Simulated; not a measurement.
Electronic density of states of amorphous Ge45Se45, density 4.64 g/cm³, on a 2×2×2 Γ-centred mesh with a Gaussian width of 0.1 eV; energies count from the Fermi level, whose place inside the gap is arbitrary. Cell and mesh are small, so fine structure isn't converged. All values below come from PBE, scalar-relativistic without spin-orbit coupling, PAW (unnamed code default set, large-core Se) (plane waves to 420 eV). Sampling: a 2×2×2 Γ-centred mesh; Fermi-Dirac width 0.05 eV; no spin polarisation.

Preparation: random packing, a CHGNet melt and quench, and a DFT relaxation. The hot cell started wider than the set density and was brought back towards it in steps. It is the lowest in DFT energy of 8 quenches. It is a model cell: composition and starting density were chosen by hand, and all elements were melted together. No dispersion term was used. Its density started from a set value of 4.64 and ended at 4.64 g/cm³. Cooling (nominally 30 K/ps over its main leg) ran many orders faster than in experiment, which tends to leave more defects and strain. A cell of this size samples the disorder only roughly. The volume was held where the preparation left it and the shape relaxed, at a PBE pressure of 1.1 GPa. Stress components on the final sampling reach 1.1 GPa.

| E - EF (eV) | states/(eV atom) |
|---|---|
| -12.00 | 0.00 |
| -11.90 | 0.00 |
| -11.80 | 0.00 |
| -11.70 | 0.00 |
| -11.60 | 0.00 |
| -11.50 | 0.00 |
| -11.40 | 0.00 |
| -11.30 | 0.00 |
| -11.20 | 0.00 |
| -11.10 | 0.00 |
| -11.00 | 0.00 |
| -10.90 | 0.00 |
| -10.80 | 0.00 |
| -10.70 | 0.00 |
| -10.60 | 0.00 |
| -10.50 | 0.00 |
| -10.40 | 0.00 |
| -10.30 | 0.01 |
| -10.20 | 0.08 |
| -10.10 | 0.10 |
| -10.00 | 0.03 |
| -9.90 | 0.06 |
| -9.80 | 0.23 |
| -9.70 | 0.28 |
| -9.60 | 0.20 |
| -9.50 | 0.13 |
| -9.40 | 0.17 |
| -9.30 | 0.28 |
| -9.20 | 0.21 |
| -9.10 | 0.21 |
| -9.00 | 0.19 |
| -8.90 | 0.10 |
| -8.80 | 0.21 |
| -8.70 | 0.35 |
| -8.60 | 0.45 |
| -8.50 | 0.48 |
| -8.40 | 0.41 |
| -8.30 | 0.36 |
| -8.20 | 0.39 |
| -8.10 | 0.39 |
| -8.00 | 0.40 |
| -7.90 | 0.48 |
| -7.80 | 0.48 |
| -7.70 | 0.41 |
| -7.60 | 0.33 |
| -7.50 | 0.32 |
| -7.40 | 0.31 |
| -7.30 | 0.29 |
| -7.20 | 0.26 |
| -7.10 | 0.25 |
| -7.00 | 0.26 |
| -6.90 | 0.21 |
| -6.80 | 0.19 |
| -6.70 | 0.20 |
| -6.60 | 0.20 |
| -6.50 | 0.09 |
| -6.40 | 0.01 |
| -6.30 | 0.00 |
| -6.20 | 0.00 |
| -6.10 | 0.00 |
| -6.00 | 0.00 |
| -5.90 | 0.00 |
| -5.80 | 0.00 |
| -5.70 | 0.00 |
| -5.60 | 0.00 |
| -5.50 | 0.00 |
| -5.40 | 0.03 |
| -5.30 | 0.13 |
| -5.20 | 0.26 |
| -5.10 | 0.35 |
| -5.00 | 0.44 |
| -4.90 | 0.51 |
| -4.80 | 0.48 |
| -4.70 | 0.49 |
| -4.60 | 0.57 |
| -4.50 | 0.58 |
| -4.40 | 0.59 |
| -4.30 | 0.61 |
| -4.20 | 0.60 |
| -4.10 | 0.63 |
| -4.00 | 0.66 |
| -3.90 | 0.65 |
| -3.80 | 0.67 |
| -3.70 | 0.64 |
| -3.60 | 0.59 |
| -3.50 | 0.61 |
| -3.40 | 0.69 |
| -3.30 | 0.73 |
| -3.20 | 0.69 |
| -3.10 | 0.70 |
| -3.00 | 0.74 |
| -2.90 | 0.73 |
| -2.80 | 0.72 |
| -2.70 | 0.73 |
| -2.60 | 0.77 |
| -2.50 | 0.80 |
| -2.40 | 0.79 |
| -2.30 | 0.78 |
| -2.20 | 0.78 |
| -2.10 | 0.79 |
| -2.00 | 0.80 |
| -1.90 | 0.78 |
| -1.80 | 0.71 |
| -1.70 | 0.68 |
| -1.60 | 0.67 |
| -1.50 | 0.67 |
| -1.40 | 0.68 |
| -1.30 | 0.66 |
| -1.20 | 0.63 |
| -1.10 | 0.57 |
| -1.00 | 0.51 |
| -0.90 | 0.49 |
| -0.80 | 0.46 |
| -0.70 | 0.36 |
| -0.60 | 0.28 |
| -0.50 | 0.23 |
| -0.40 | 0.17 |
| -0.30 | 0.10 |
| -0.20 | 0.02 |
| -0.10 | 0.00 |
| 0.00 | 0.00 |
| 0.10 | 0.00 |
| 0.20 | 0.02 |
| 0.30 | 0.09 |
| 0.40 | 0.17 |
| 0.50 | 0.24 |
| 0.60 | 0.31 |
| 0.70 | 0.34 |
| 0.80 | 0.33 |
| 0.90 | 0.38 |
| 1.00 | 0.44 |
| 1.10 | 0.47 |
| 1.20 | 0.49 |
| 1.30 | 0.54 |
| 1.40 | 0.59 |
| 1.50 | 0.57 |
| 1.60 | 0.56 |
| 1.70 | 0.58 |
| 1.80 | 0.60 |
| 1.90 | 0.62 |
| 2.00 | 0.66 |
| 2.10 | 0.66 |
| 2.20 | 0.69 |
| 2.30 | 0.73 |
| 2.40 | 0.68 |
| 2.50 | 0.64 |
| 2.60 | 0.63 |
| 2.70 | 0.66 |
| 2.80 | 0.64 |

The gap on this mesh is 0.56 eV; the broadening fills part of it in the curve.
